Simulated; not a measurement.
Take ZrO$_{2}$ in the fluorite structure (space group Fm-3m, No. 225; a = 5.089 Å) as the base.

Modification: 0.659 electrons added to each cell, a density of 2.0×10^22 cm⁻³, with a uniform compensating background at fixed cell and a 300 K Fermi–Dirac width.

The values are results of plane-wave PAW DFT at the r2SCAN level (unnamed code 500 eV), without spin polarisation or spin-orbit coupling, not measurements.

Base, band edges from the VBM (valence, conduction): X 0.00, 4.29; W -0.21, 4.91; L -1.67, 4.50; Γ -0.55, 3.89; K -0.34, 4.51; U -0.34, 4.51 eV.

Task: Give the band edges at the high-symmetry points of the new zone, measured from its valence-band maximum.

Result: 
```json
[
 {"point": "Γ", "valence edge (eV)": "-0.56", "conduction edge (eV)": "4.19"},
 {"point": "X", "valence edge (eV)": "0.00", "conduction edge (eV)": "4.43"},
 {"point": "U", "valence edge (eV)": "-0.33", "conduction edge (eV)": "4.70"},
 {"point": "K", "valence edge (eV)": "-0.33", "conduction edge (eV)": "4.70"},
 {"point": "L", "valence edge (eV)": "-1.67", "conduction edge (eV)": "4.84"},
 {"point": "W", "valence edge (eV)": "-0.22", "conduction edge (eV)": "5.10"}
]
```

In the doped cell the valence and conduction bands are 4.19 eV apart, indirect, X → Γ. The cell is nevertheless metallic: its Fermi level lies 0.52 eV above the conduction-band minimum.

Charged cell with a jellium background: band edges are those of the host's band count, energies are not comparable with the neutral cell, and many-body gap narrowing is missing. Whether these cells are dynamically stable was not tested. This is not the structure that ZrO2 has at room temperature and ambient pressure.
